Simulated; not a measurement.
```xyz
32
Lattice="3.8493 0.0000 0.0000 0.0000 3.8493 0.0000 0.0000 0.0000 43.0664" Properties=species:S:1:pos:R:3 pbc="T T T"
Be     0.0000     0.0000    -0.1729
Se     1.9246     0.0000     1.0687
Be     1.9246     1.9246     2.3108
Se     0.0000     1.9246     3.5316
Zn     0.0000     0.0000     5.0558
S      1.9246     0.0000     6.4163
Zn     1.9246     1.9246     7.7790
S      0.0000     1.9246     9.1395
Zn     0.0000     0.0000    10.5003
S      1.9246     0.0000    11.8609
Zn     1.9246     1.9246    13.2217
S      0.0000     1.9246    14.5824
Zn     0.0000     0.0000    15.9431
S      1.9246     0.0000    17.3039
Zn     1.9246     1.9246    18.6646
S      0.0000     1.9246    20.0254
Zn     0.0000     0.0000    21.3862
S      1.9246     0.0000    22.7470
Zn     1.9246     1.9246    24.1078
S      0.0000     1.9246    25.4685
Zn     0.0000     0.0000    26.8294
S      1.9246     0.0000    28.1901
Zn     1.9246     1.9246    29.5510
S      0.0000     1.9246    30.9117
Zn     0.0000     0.0000    32.2725
S      1.9246     0.0000    33.6333
Zn     1.9246     1.9246    34.9940
S      0.0000     1.9246    36.3549
Zn     0.0000     0.0000    37.7155
S      1.9246     0.0000    39.0764
Zn     1.9246     1.9246    40.4369
S      0.0000     1.9246    41.8113
```

All values below come from PBE (plane waves to 420 eV, PAW). Spin–orbit coupling is left out; PBE gaps are too small against experiment. Its k-point mesh 6×6×1, Fermi–Dirac width 0.01 eV.

Task: This cell holds two materials in layers. Name them, and give its gap.

Result: A (001) superlattice of 2 double layers of BeSe and 14 of ZnS (both in the zinc blende type), in-plane lattice that of ZnS; the cell holds Be2Se2Zn14S14; its two interfaces are unlike, and offsets are their mean.
| Property | Value |
|---|---|
| strain of bulk BeSe held on this lattice, in plane and along the normal | +5.13 %, then -4.15 % |
| PBE gap of the superlattice over the mesh and listed points off it | 1.89 eV |
